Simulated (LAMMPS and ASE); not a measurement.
Interatomic potentials scored against PBE on 5 thermal frames of Ta (bcc), 54 atoms, from DFT MD at 300 K and 2 GPa (started from the crystal; by its diffusion the run was solid).

Reference: DFT, PBE, plane waves, the unnamed code's default PAW set, run with the unnamed code at one k-point, whose own sampling error enters the misses (most for metals); rms force 0.50 eV/Å, static pressure 1.7 GPa, which carries the basis error of a finite cutoff. Potentials ran in LAMMPS and ASE. The MPtrj networks were trained on PBE and PBE+U, and their training set holds relaxations of crystals, many of these compositions among them. Potentials trained on another functional, or fitted to measurement, also carry the gap between that and the reference.

- SevenNet-l3i5: SevenNet-l3i5, trained on MPtrj
- CHGNet r2SCAN: CHGNet transfer-learned on r2SCAN data
- SNAP Ta06A.snap: classical MD, LAMMPS pair style snap, file Ta06A.snap
- EAM-type CuTa.eam.alloy: classical MD, LAMMPS pair style eam/alloy, file CuTa.eam.alloy
- SevenNet-0: SevenNet-0, trained on MPtrj
- CHGNet 0.3.0: CHGNet 0.3.0, trained on MPtrj (PBE and PBE+U)
- fitted Lennard-Jones: Lennard-Jones 12-6 pair potential, with sigma and epsilon fitted to these very forces
- Ta_param.pod: classical MD, LAMMPS pair style pod, file Ta_param.pod
- MEAM library.meam-Ta: classical MD, LAMMPS pair style meam, file library.meam (library.meam-Ta)

```json
[
 {"potential": "SNAP Ta06A.snap", "force RMSE (eV/Å)": "0.100", "RMSE over rms force": "0.20", "force correlation": "0.98", "relative energy RMSE (meV/atom)": "0.47", "static pressure miss (GPa)": "-1.4"},
 {"potential": "SevenNet-l3i5", "force RMSE (eV/Å)": "0.12", "RMSE over rms force": "0.25", "force correlation": "0.98", "relative energy RMSE (meV/atom)": "0.48", "static pressure miss (GPa)": "+0.2"},
 {"potential": "EAM-type CuTa.eam.alloy", "force RMSE (eV/Å)": "0.13", "RMSE over rms force": "0.27", "force correlation": "0.97", "relative energy RMSE (meV/atom)": "0.68", "static pressure miss (GPa)": "-3.7"},
 {"potential": "Ta_param.pod", "force RMSE (eV/Å)": "0.16", "RMSE over rms force": "0.31", "force correlation": "0.96", "relative energy RMSE (meV/atom)": "1.0", "static pressure miss (GPa)": "-2.8"},
 {"potential": "fitted Lennard-Jones", "force RMSE (eV/Å)": "0.19", "RMSE over rms force": "0.37", "force correlation": "0.93", "relative energy RMSE (meV/atom)": "1.6", "static pressure miss (GPa)": "+9.6"},
 {"potential": "SevenNet-0", "force RMSE (eV/Å)": "0.24", "RMSE over rms force": "0.47", "force correlation": "0.98", "relative energy RMSE (meV/atom)": "0.77", "static pressure miss (GPa)": "-0.4"},
 {"potential": "CHGNet 0.3.0", "force RMSE (eV/Å)": "0.25", "RMSE over rms force": "0.50", "force correlation": "0.96", "relative energy RMSE (meV/atom)": "1.1", "static pressure miss (GPa)": "+0.6"},
 {"potential": "MEAM library.meam-Ta", "force RMSE (eV/Å)": "0.32", "RMSE over rms force": "0.64", "force correlation": "0.80", "relative energy RMSE (meV/atom)": "1.2", "static pressure miss (GPa)": "-2.9"},
 {"potential": "CHGNet r2SCAN", "force RMSE (eV/Å)": "0.36", "RMSE over rms force": "0.71", "force correlation": "0.96", "relative energy RMSE (meV/atom)": "1.4", "static pressure miss (GPa)": "-0.7"}
]
```

Caution: the potential MEAM library.meam-Ta is a first-neighbour MEAM set with a 4 Å cutoff, used here without a parameter file and away from the static properties it was fitted to.
